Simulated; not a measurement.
O on the 1x1 (111) surface of fcc Pt, one in a 3x3 cell, energies for each (61.4 Å²). Energies are against ½ O2(g), without zero-point or thermal terms; each row is named by its start. No converged result for: 1 more start.

Level of theory: PBE (plane waves to 420 eV, PAW).

Set-up: 37 atoms, 6.9 Å thick at the start under the adsorbate (thin: gaps and levels are the slab's own); mesh 4x4x1; 0.1 eV smearing; dipole correction on; 18 atoms held, the rest relaxed; each run with such symmetry as its start has; no spin, no spin-orbit, no U, no dispersion correction.

A negative adsorption energy means that the adsorbate is more stable on the surface than in its reference. Starts that drift may end in the same place. Heights count from the host atoms within 0.3 Å of the top one.

```csv
starting site,E_ads (eV),height (Å),nearest host atom (Å),bonded to,Δ work function (eV),lateral drift (Å)
hollow Pt-Pt-Pt over Pt at depth 2.3 Å,…,1.21,Pt 2.04,3 Pt,…,0.0
hollow Pt-Pt-Pt over Pt at depth 4.6 Å,-1.11,1.13,Pt 2.04,3 Pt,0.06,0.0
bridge Pt-Pt (span 2.8 Å),-1.11,1.13,Pt 2.04,3 Pt,0.05,0.8
```

Task: Fill in the missing entries.

Result: 
- hollow Pt-Pt-Pt over Pt at depth 2.3 Å, E_ads (eV): -0.70
- hollow Pt-Pt-Pt over Pt at depth 2.3 Å, Δ work function (eV): 0.04
